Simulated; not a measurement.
```
CELL_PARAMETERS angstrom
      4.67978     0.00000     0.00000
      0.00000     4.67978     0.00000
      0.00000     0.00000    50.26775
ATOMIC_POSITIONS crystal
  Cd 0.00000 0.00000 0.99347
  Te 0.50000 0.00000 0.02621
  Cd 0.50000 0.50000 0.05897
  Te 0.00000 0.50000 0.09197
  Cd 0.00000 0.00000 0.12479
  Te 0.50000 0.00000 0.15772
  Cd 0.50000 0.50000 0.19057
  Te 0.00000 0.50000 0.22351
  Cd 0.00000 0.00000 0.25641
  Te 0.50000 0.00000 0.28937
  Cd 0.50000 0.50000 0.32229
  Te 0.00000 0.50000 0.35526
  Cd 0.00000 0.00000 0.38819
  Te 0.50000 0.00000 0.42116
  Cd 0.50000 0.50000 0.45409
  Te 0.00000 0.50000 0.48703
  Cd 0.00000 0.00000 0.51994
  Te 0.50000 0.00000 0.55283
  Cd 0.50000 0.50000 0.58576
  Te 0.00000 0.50000 0.61849
  Hg 0.00000 0.00000 0.65148
  Se 0.50000 0.00000 0.68045
  Hg 0.50000 0.50000 0.70902
  Se 0.00000 0.50000 0.73740
  Hg 0.00000 0.00000 0.76591
  Se 0.50000 0.00000 0.79442
  Hg 0.50000 0.50000 0.82290
  Se 0.00000 0.50000 0.85140
  Hg 0.00000 0.00000 0.87984
  Se 0.50000 0.00000 0.90838
  Hg 0.50000 0.50000 0.93681
  Se 0.00000 0.50000 0.96551
```

All values below come from PBE (plane waves to 420 eV, PAW). Scalar-relativistic, without spin–orbit coupling; with elements this heavy it can move edges by tenths of an eV. Its k-point mesh 7×7×1, Fermi–Dirac width 0.01 eV.

Problem. This cell holds two materials in layers. Name them, and give its gap.

Solution. A (001) superlattice of 10 double layers of CdTe and 6 of HgSe (both in the zinc blende type), in-plane lattice that of CdTe; the cell holds Cd10Te10Hg6Se6; its two interfaces are unlike, and offsets are their mean.
The strain of bulk HgSe held on this lattice, in plane and along the normal is +5.72 %, then -8.61 % and the PBE gap of the superlattice over the mesh and listed points off it comes out as 0.07 eV.
